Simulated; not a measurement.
H interstitial started on Te in zinc-blende CdTe

All values below come from PBE, PAW (plane waves to 420 eV). Cell: 64 sites, 2×2×2 repeats of a cell of 8 atoms; final energies on a 2×2×2 shifted mesh. Site at the start: bound to Te, open side. Finite-size correction: monopole term and site-potential alignment. Dielectric constants: PBE linear response of the host. Host gap at this level: 0.58 eV. A cell of this size leaves errors of a few tenths of an eV. Levels are measured in PBE's own, too narrow, gap. Spin–orbit coupling is left out, which matters for these heavy elements. Each state is the lowest found from its start.

The name describes the start; the neighbours show where the atoms ended.

Charges with a result: +1, 0, −1. Others weren't obtained, and one of them could lie lower, also by skipping a charge.

```json
[
 {"charge": "+1", "moment (μB)": "not spin-polarised", "largest move off a lattice site (Å)": "0.71", "neighbours of the last H atom of the defect at the end (Å)": "Te 1.68, Cd 3.11, Cd 3.11, Cd 3.11, Te 3.26, Te 3.26, Te 3.26", "image correction with alignment (eV)": "0.12"},
 {"charge": "0†", "moment (μB)": "quenched", "largest move off a lattice site (Å)": "0.67", "neighbours of the last H atom of the defect at the end (Å)": "Te 1.68, Cd 3.09, Cd 3.10, Cd 3.11, Te 3.26, Te 3.27, Te 3.28"},
 {"charge": "−1†", "moment (μB)": "not spin-polarised", "largest move off a lattice site (Å)": "0.66", "neighbours of the last H atom of the defect at the end (Å)": "Te 1.68, Cd 3.08, Cd 3.11, Cd 3.11, Te 3.24, Te 3.29, Te 3.29", "image correction with alignment (eV)": "0.01"}
]
```

† Not settled in this cell, so no level is given: charge 0: a level filled in part, carriers not clearly localised, level within 0.1 eV of a band edge or past it; charge −1: carriers not clearly localised, level within 0.1 eV of a band edge or past it.

Starting moments that weren't kept: charge 0 began with 1 μB and ended with 0.0.

Not the lowest form: the same atoms on another site or from another start ended lower, by 0.16 eV at charge +1; by 0.18 eV at charge 0; by 0.37 eV at charge −1.

Flagged in the runs: a strain field that reaches the edge of the cell.
